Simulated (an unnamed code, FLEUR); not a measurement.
An unnamed-code input for a self-consistent single point of ZrTiNi2 (Amm2, 4 atoms in the cell) (DFT, PBEsol, plane waves, PAW files made with PBE):

Unnamed-code input:
```yaml
# ZrTiNi2
crystal:
  lattice:
    - [4.100303, 0.000000, 0.000000]
    - [0.000000, 1.563489, 4.867119]
    - [0.000000, -1.563489, 4.867119]
  atoms:
    - { symbol: Zr, position_ang: [2.050152, 0.000000, 1.405721] }
    - { symbol: Ti, position_ang: [0.000000, -0.000000, 8.391108] }
    - { symbol: Ni, position_ang: [0.000000, 0.000000, 5.637000] }
    - { symbol: Ni, position_ang: [2.050152, 0.000000, 4.034550] }
kpoints:
  mp_grid:
    grid: [6, 8, 8]
hamiltonian:
  xc: pbesol
  pseudopotentials:
    paw: { folder: ./paw }
    kind: paw
scf:
  occupations:
    method: gaussian
    width: 0.1 eV
output:
  forces: true
  eigenvalues: true
  stress: true
```

Task: Give the FLEUR input for the same structure, mesh, smearing and functional.

Result: This is the input that was run; spellings and numerical settings could be chosen otherwise.

Input of the input generator:

```
ZrTiNi2 FLAPW
&input film=f /
7.7484496980 0.0000000000 0.0000000000
0.0000000000 2.9545660089 9.1975219260
0.0000000000 -2.9545660089 9.1975219260
1.0
1.0 1.0 1.0

4
40 0.5000000000 0.1444100000 0.1444100000
22 0.0000000000 0.8620200000 0.8620200000
28 0.0000000000 0.5790900000 0.5790900000
28 0.5000000000 0.4144700000 0.4144700000

&comp jspins=1 /
&exco xctyp='PBEs' /
&kpt div1=6 div2=8 div3=8 gamma=t /
&end /
```

```xml
<?xml version="1.0" encoding="UTF-8" standalone="no"?>
<fleurInput fleurInputVersion="0.39">
   <comment>
      ZrTiNi2 FLAPW                                                                                       
   </comment>
   <calculationSetup>
      <cutoffs Kmax="4.5" Gmax="18.0" GmaxXC="18.0" numbands="0"/>
      <scfLoop itmax="80" minDistance="0.00001" maxIterBroyd="15" imix="Anderson" alpha="0.05" precondParam="0.0" spinf="2.0"/>
      <coreElectrons ctail="T" frcor="F" kcrel="0" coretail_lmax="0"/>
      <xcFunctional name="PBEs" relativisticCorrections="F"/>
      <magnetism jspins="1"/>
      <soc l_soc="F" theta="0.0" phi="0.0" spav="F"/>
      <expertModes spex="0" secvar="F"/>
      <geometryOptimization l_f="T" forcealpha="1.0" forcemix="BFGS" epsdisp="0.00001" epsforce="0.00001"/>
      <ldaU l_linMix="F" mixParam="0.05" spinf="1.0"/>
   </calculationSetup>
   <cell>
      <bzIntegration valenceElectrons="56.0" mode="gauss" fermiSmearingEnergy="0.00367493">
         <kPointListSelection listName="default-1"/>
         <!-- k-points included here -->
         <xi:include xmlns:xi="http://www.w3.org/2001/XInclude" href="kpts.xml"> </xi:include>
      </bzIntegration>
      <!-- symmetry operations included here -->
      <xi:include xmlns:xi="http://www.w3.org/2001/XInclude" href="sym.xml"> </xi:include>
      <bulkLattice scale="1.0">
         <bravaisMatrix>
            <row-1>    7.7484496979999999     0.0000000000000000     0.0000000000000000</row-1>
            <row-2>    0.0000000000000000     2.9545660089000001     9.1975219260000003</row-2>
            <row-3>    0.0000000000000000    -2.9545660089000001     9.1975219260000003</row-3>
         </bravaisMatrix>
      </bulkLattice>
   </cell>
   <atomSpecies>
      <species name="Zirconium (Zr)" element="Zr" atomicNumber="40">
         <mtSphere radius="2.30" gridPoints="811" logIncrement="0.016"/>
         <atomicCutoffs lmax="10" lnonsphr="8"/>
         <electronConfig flipSpins="F">
            <coreConfig>(1s1/2) (2s1/2) (2p1/2) (2p3/2) (3s1/2) (3p1/2) (3p3/2) (3d3/2) (3d5/2)</coreConfig>
            <valenceConfig>(4s1/2) (4p1/2) (4p3/2) (5s1/2) (4d3/2) (4d5/2)</valenceConfig>
            <stateOccupation state="(4d3/2)" spinUp="0.4" spinDown="0.4"/>
            <stateOccupation state="(4d5/2)" spinUp="0.6" spinDown="0.6"/>
         </electronConfig>
         <energyParameters s="5" p="5" d="4" f="4"/>
         <lo type="SCLO" l="0" n="4" eDeriv="0"/>
         <lo type="SCLO" l="1" n="4" eDeriv="0"/>
      </species>
      <species name="Titanium (Ti)" element="Ti" atomicNumber="22">
         <mtSphere radius="2.30" gridPoints="811" logIncrement="0.015"/>
         <atomicCutoffs lmax="10" lnonsphr="8"/>
         <electronConfig flipSpins="F">
            <coreConfig>(1s1/2) (2s1/2) (2p1/2) (2p3/2)</coreConfig>
            <valenceConfig>(3s1/2) (3p1/2) (3p3/2) (4s1/2) (3d3/2) (3d5/2)</valenceConfig>
            <stateOccupation state="(3d3/2)" spinUp="0.4" spinDown="0.4"/>
            <stateOccupation state="(3d5/2)" spinUp="0.6" spinDown="0.6"/>
         </electronConfig>
         <energyParameters s="4" p="4" d="3" f="4"/>
         <lo type="SCLO" l="0" n="3" eDeriv="0"/>
         <lo type="SCLO" l="1" n="3" eDeriv="0"/>
      </species>
      <species name="Nickel (Ni)" element="Ni" atomicNumber="28">
         <mtSphere radius="2.25" gridPoints="793" logIncrement="0.016"/>
         <atomicCutoffs lmax="10" lnonsphr="8"/>
         <electronConfig flipSpins="F">
            <coreConfig>(1s1/2) (2s1/2) (2p1/2) (2p3/2) (3s1/2)</coreConfig>
            <valenceConfig>(3p1/2) (3p3/2) (4s1/2) (3d3/2) (3d5/2)</valenceConfig>
            <stateOccupation state="(3d3/2)" spinUp="1.6" spinDown="1.6"/>
            <stateOccupation state="(3d5/2)" spinUp="2.4" spinDown="2.4"/>
         </electronConfig>
         <energyParameters s="4" p="4" d="3" f="4"/>
         <lo type="SCLO" l="1" n="3" eDeriv="0"/>
      </species>
   </atomSpecies>
   <atomGroups>
      <atomGroup species="Zirconium (Zr)">
         <relPos label="                   1">1.000/2.000 .1444100000 .1444100000</relPos>
         <force calculate="T" relaxXYZ="TTT"/>
      </atomGroup>
      <atomGroup species="Titanium (Ti)">
         <relPos label="                   2">.0000000000 -.1379800000 -.1379800000</relPos>
         <force calculate="T" relaxXYZ="TTT"/>
      </atomGroup>
      <atomGroup species="Nickel (Ni)">
         <relPos label="                   3">.0000000000 -.4209100000 -.4209100000</relPos>
         <force calculate="T" relaxXYZ="TTT"/>
      </atomGroup>
      <atomGroup species="Nickel (Ni)">
         <relPos label="                   4">1.000/2.000 .4144700000 .4144700000</relPos>
         <force calculate="T" relaxXYZ="TTT"/>
      </atomGroup>
   </atomGroups>
   <output dos="F" band="F" slice="F">
      <checks vchk="F" cdinf="F"/>
      <bandDOS minEnergy="-.5*Htr" maxEnergy="0.5*Htr" sigma="0.015" storeEVData="T"/>
      <vacuumDOS vacdos="F" integ="F" star="F" nstars="0" locx1="0.0" locy1="0.0" locx2="0.0" locy2="0.0" nstm="0" tworkf="0.0"/>
      <unfoldingBand unfoldBand="F" supercellX="1" supercellY="1" supercellZ="1"/>
      <plotting iplot="0" polar="F">
         <plot TwoD="T" vec1="  1.0  0.0  0.0" vec2="  0.0  1.0  0.0" vec3="  0.0  0.0  1.0" zero="  0.0  0.0  0.0" file="plot"/>
      </plotting>
      <chargeDensitySlicing numkpt="0" minEigenval="0.0" maxEigenval="0.0" nnne="0" pallst="F"/>
      <specialOutput eonly="F"/>
      <magneticCircularDichroism mcd="F" energyLo="-10.0" energyUp="0.0"/>
   </output>
  <!-- We include the file relax.xml here to enable relaxations (see documentation) -->
  <xi:include xmlns:xi="http://www.w3.org/2001/XInclude" href="relax.xml"> <xi:fallback/> </xi:include>
</fleurInput>
```

Basis, cutoffs, solver keys and any potentials are the target program's own. This input uses DFT, PBEsol, all-electron FLAPW (FLEUR), scalar-relativistic valence.

The starting cell comes from a database of computed structures (which also holds hypothetical and non-ambient phases and stackings), without a prior relaxation at this level. Its lattice was rescaled by a random factor within 2.5 % of one.
